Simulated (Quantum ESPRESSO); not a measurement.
Input and output of a self-consistent single point for GeTe (R3m, 2 atoms in the cell) (Quantum ESPRESSO).

Method: PBE, SSSP 1.1.2 efficiency (PBE) pseudopotentials (plane waves; Quantum ESPRESSO 7.5).

```yaml
crystal:
  lattice:
    - [2.10078, -1.21288, 3.69006]
    - [0.00000, 2.42577, 3.69006]
    - [-2.10078, -1.21288, 3.69006]
  atoms:
    - { symbol: Ge, position: [0.99675, 0.99675, 0.99675] }
    - { symbol: Te, position: [0.52878, 0.52878, 0.52878] }
```

Reference input (self-consistent single point, DFT, PBE, plane waves, SSSP 1.1.2 efficiency (PBE) pseudopotentials): ecutwfc = 50 Ry; ecutrho = 400 Ry; occupations = fixed; potentials = {Ge: ge_pbe_v1.4.uspp.F.UPF, Te: Te_pbe_v1.uspp.F.UPF}; K_POINTS = automatic 3 3 3 0 0 0; nbnd = 18; conv_thr = 1e-09 Ry; mixing_beta = 0.5. This run's input differs from it in these lines:

```diff
@@ -16,4 +16,6 @@
  ecutrho = 400
- occupations = 'fixed'
- nbnd = 18
+ occupations = 'smearing'
+ smearing = 'fd'
+ degauss = 0.0036749
+ nbnd = 10
 /
```

Log, with long lists cut:

```
     Self-consistent Calculation

     iteration #  1     ecut=    50.00 Ry     beta= 0.50

 %%%%%%%%%%%%%%%%%%%%%%%%%%%%%%%%%%%%%%%%%%%%%%%%%%%%%%%%%%%%%%%%%%%%%%%%%%%%%%
     Error in routine efermig (1):
     internal error, cannot bracket Ef
 %%%%%%%%%%%%%%%%%%%%%%%%%%%%%%%%%%%%%%%%%%%%%%%%%%%%%%%%%%%%%%%%%%%%%%%%%%%%%%

     stopping ...
```

The program stopped with an error at about iteration 1. 

The starting cell comes from a database of computed structures (which also holds hypothetical and non-ambient phases and stackings), without a prior relaxation at this level. Its lattice was rescaled by up to half a per cent. One atom was moved a little off its site on purpose.
